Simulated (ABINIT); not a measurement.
# A self-consistent single point of CoF2 (P4_2/mnm, 6 atoms in the cell) with ABINIT

Level of theory: LDA (PW92)+U, PAW (JTH v2.0 LDA PAW) (plane waves; ABINIT 10.0.3).

Input:

```
# CoF2, JTH v2.0 LDA PAW
pp_dirpath "./"
pseudos "Co.LDA_PW-JTH.xml, F.LDA_PW-JTH.xml"
acell 4.6435200000 4.6435200000 3.1991600000 Angstrom
rprim
         1.0000000000    0.0000000000    0.0000000000
         0.0000000000    1.0000000000    0.0000000000
         0.0000000000    0.0000000000    1.0000000000
natom 6
ntypat 2
znucl 27 9
typat 1 1 2 2 2 2
xcart
         0.0000000000    0.0000000000    0.0000000000
         2.3217600000    2.3217600000    1.5995800000
         1.4132088768    1.4132088768    0.0000000000
         3.2303111232    3.2303111232    0.0000000000
         0.9085511232    3.7349688768    1.5995800000
         3.7349688768    0.9085511232    1.5995800000
      Angstrom
ecut 30
pawecutdg 60
pawxcdev 0
ixc 7
usepawu 1
lpawu 2 -1
upawu 3.32 0 eV
jpawu 0 0 eV
nsppol 2
spinat
      0 0 3
      0 0 3
      0 0 0
      0 0 0
      0 0 0
      0 0 0
occopt 3
tsmear 0.00183747
nband 43
kptopt 1
ngkpt 4 4 5
nshiftk 1
shiftk 0 0 0
nstep 50
tolvrs 1.0e-10
prtwf 0
prtden 0
enunit 2
```

Output (repeated stretches shortened):

```
 Symmetries : space group P4_2/m n m (#136); Bravais tP (primitive tetrag.)

 -outvars: echo values of preprocessed input variables --------
            acell      8.7749810926E+00  8.7749810926E+00  6.0455362553E+00 Bohr
             ecut      3.00000000E+01 Hartree
           enunit           2
              ixc           7
         kptrlatt        4    0    0      0    4    0      0    0    5
          kptrlen      3.02276813E+01
            lpawu           2      -1
            natom           6
            nband          43
            ngfft          45      45      30
          ngfftdg          64      64      45
             nkpt          18
           nspden           2
           nsppol           2
            nstep          50
             nsym          16
           ntypat           2
           occopt           3
        pawecutdg      6.00000000E+01 Hartree
         pawxcdev           0
          spgroup         136
           spinat      0.0000000000E+00  0.0000000000E+00  3.0000000000E+00
                       0.0000000000E+00  0.0000000000E+00  3.0000000000E+00
                       0.0000000000E+00  0.0000000000E+00  0.0000000000E+00
                       0.0000000000E+00  0.0000000000E+00  0.0000000000E+00
                       0.0000000000E+00  0.0000000000E+00  0.0000000000E+00
                       0.0000000000E+00  0.0000000000E+00  0.0000000000E+00
           tolvrs      1.00000000E-10
           tsmear      1.83747000E-03 Hartree
            typat      1  1  2  2  2  2
            upawu      1.22007760E-01  0.00000000E+00 Hartree
          usepawu           1
           useylm           1
             xred      0.0000000000E+00  0.0000000000E+00  0.0000000000E+00
                       5.0000000000E-01  5.0000000000E-01  5.0000000000E-01
                       3.0434000000E-01  3.0434000000E-01  0.0000000000E+00
   [... lines left out ...]

 Exchange-correlation functional for the present dataset will be:
  LDA: Perdew-Wang 92 LSD fit to Ceperley-Alder data - ixc=7
 Citation for XC functional:
  J.P.Perdew and Y.Wang, PRB 45, 13244 (1992)

 Real(R)+Recip(G) space primitive vectors, cartesian coordinates (Bohr,Bohr^-1):
 R(1)=  8.7749811  0.0000000  0.0000000  G(1)=  0.1139604  0.0000000  0.0000000
 R(2)=  0.0000000  8.7749811  0.0000000  G(2)=  0.0000000  0.1139604  0.0000000
 R(3)=  0.0000000  0.0000000  6.0455363  G(3)=  0.0000000  0.0000000  0.1654113
 Unit cell volume ucvol=  4.6550806E+02 bohr^3
 Angles (23,13,12)=  9.00000000E+01  9.00000000E+01  9.00000000E+01 degrees

 Coarse grid specifications (used for wave-functions):

 getcut: wavevector=  0.0000  0.0000  0.0000  ngfft=  45  45  30
         ecut(hartree)=     30.000   => boxcut(ratio)=   2.01261

 Fine grid specifications (used for densities):

 getcut: wavevector=  0.0000  0.0000  0.0000  ngfft=  64  64  45
         ecut(hartree)=     60.000   => boxcut(ratio)=   2.08726

   3.21037333E+03                                ecore*ucvol(ha*bohr**3)

_setup2: Arith. and geom. avg. npw (full set) are    3652.088    3652.076

 ******************************************
 DFT+U Method used: FLL
 ******************************************
--- !BeginCycle
solver: {iscf: 17, nstep: 50, nline: 4, wfoptalg: 10, }
tolerances: {tolvrs: 1.00E-10, }
...

     iter   Etot(hartree)     deltaE(h) residm    nres2    magn
 ETOT  1  -379.60517921747    -3.80E+02 2.88E+01 1.81E+02 2.908
 ETOT  2  -390.49178249442    -1.09E+01 2.46E-01 1.91E+02 6.000
 ETOT  3  -390.41014100876     8.16E-02 1.01E-01 3.88E+01 6.000
 ETOT  4  -390.43969035169    -2.95E-02 5.12E-02 2.14E+01 6.000
 ETOT  5  -390.44826876686    -8.58E-03 8.03E-03 2.00E+01 6.000
 ETOT  6  -390.47603763438    -2.78E-02 6.32E-03 7.80E+00 6.000
   [... 10 lines left out ...]
 ETOT 17  -390.48220205551    -6.88E-09 3.56E-04 1.44E-07 6.000
 ETOT 18  -390.48220205667    -1.16E-09 4.49E-04 8.12E-08 6.000
 ETOT 19  -390.48220205680    -1.27E-10 2.58E-04 3.05E-09 6.000
 ETOT 20  -390.48220205683    -3.34E-11 3.14E-04 2.24E-09 6.000
 ETOT 21  -390.48220205683     1.08E-12 1.76E-04 9.48E-11 6.000
 At SCF step   21       nres2   =  9.48E-11 < tolvrs=  1.00E-10 =>converged.

 Cartesian components of stress tensor (hartree/bohr^3)
  sigma(1 1)=  2.14649604E-04  sigma(3 2)=  0.00000000E+00
  sigma(2 2)=  2.14649604E-04  sigma(3 1)=  0.00000000E+00
  sigma(3 3)=  2.74293820E-04  sigma(2 1)=  0.00000000E+00

 Integrated electronic and magnetization densities in atomic spheres:
 Radius=ratsph(iatom), smearing ratsm=  0.0000. Diff(up-dn)=approximate z local magnetic moment.
 Atom    Radius    up_density   dn_density  Total(up+dn)  Diff(up-dn)
    1   2.10903     8.980830     6.236798     15.217627     2.744032
    2   2.10903     8.981857     6.237769     15.219626     2.744088
    3   1.40289     2.874993     2.779579      5.654572     0.095413
    4   1.40289     2.874993     2.779579      5.654572     0.095413
    5   1.40289     2.876262     2.780835      5.657097     0.095427
    6   1.40289     2.876262     2.780835      5.657097     0.095427
  Sum:             29.465197    23.595396     53.060593     5.869800
 Total magnetization (from the atomic spheres):             5.869800
 Total magnetization (exact up - dn):                       5.999985

 ----iterations are completed or convergence reached----

 reduced coordinates (array xred) for    6 atoms
       0.000000000000      0.000000000000      0.000000000000
       0.500000000000      0.500000000000      0.500000000000
       0.304340000000      0.304340000000      0.000000000000
       0.695660000000      0.695660000000      0.000000000000
       0.195660000000      0.804340000000      0.500000000000
       0.804340000000      0.195660000000      0.500000000000
 cartesian forces (eV/Angstrom) at end:
    1     -0.00000000000000     0.00000000000000    -0.00000000000000
    2     -0.00000000000000     0.00000000000000    -0.00000000000000
    3      0.01435271715733     0.01435271715733     0.00000000000000
    4     -0.01435271715733    -0.01435271715733     0.00000000000000
    5     -0.01435271715733     0.01435271715733     0.00000000000000
    6      0.01435271715733    -0.01435271715733    -0.00000000000000
   [... lines left out ...]
 Fermi (or HOMO) energy (hartree) =   0.17666   Average Vxc (hartree)=  -0.39350
 Fermi (or HOMO) energy (eV) =   4.80706   Average Vxc (eV)= -10.70773
   [... lines left out ...]
 -88.19612  -88.19581  -52.12193  -52.12192  -52.07911  -52.07909  -51.69559  -51.69424
 -19.33642  -18.51975  -18.50778  -18.50738   -3.50959   -1.83233   -1.65205   -1.10063
  -1.03506   -1.03501   -0.98689   -0.98660    0.12196    0.59390    0.59397    0.91245
   2.92585    3.18515    3.28147    3.28147    6.00848    6.49644    6.66835    6.98813
   7.61246    7.61252    8.14703   12.38869   12.38880   13.98647   15.69011   17.08574
  17.43868   18.72960   18.73103
 prteigrs : prtvol=0 or 1, do not print more k-points.

--- !EnergyTerms
comment             : Components of total free energy in Hartree
kinetic             :  6.13490086321880E+01
hartree             :  1.27914032478664E+02
xc                  : -1.91825346906391E+01
Ewald energy        : -2.24044341743178E+02
psp_core            :  6.89649349063195E+00
local_psp           : -3.96728063434914E+02
spherical_terms     :  5.33132036383300E+01
internal            : -3.90482201628917E+02
'-kT*entropy'       : -1.00576159300907E-12
total_energy        : -3.90482201628918E+02
total_energy_eV     : -1.06255610790224E+04
...

-Cartesian components of stress tensor (GPa)         [Pressure= -6.9001E+00 GPa]
- sigma(1 1)=  6.31520833E+00  sigma(3 2)=  0.00000000E+00
- sigma(2 2)=  6.31520833E+00  sigma(3 1)=  0.00000000E+00
- sigma(3 3)=  8.07000145E+00  sigma(2 1)=  0.00000000E+00

 Calculation completed.
```

The run converged in 21 iterations.

The starting cell comes from a database of computed structures (which also holds hypothetical and non-ambient phases and stackings), without a prior relaxation at this level. The run is ferromagnetic, as set by the parallel starting moments on the two Co atoms, whereas real CoF2 orders antiferromagnetically at low temperature; other orders were not searched systematically. With U or open f shells several self-consistent states can exist. With a pressure of about -7 GPa the cell is away from its equilibrium volume at this level.

Cost on one core of a shared machine: roughly 10 min.
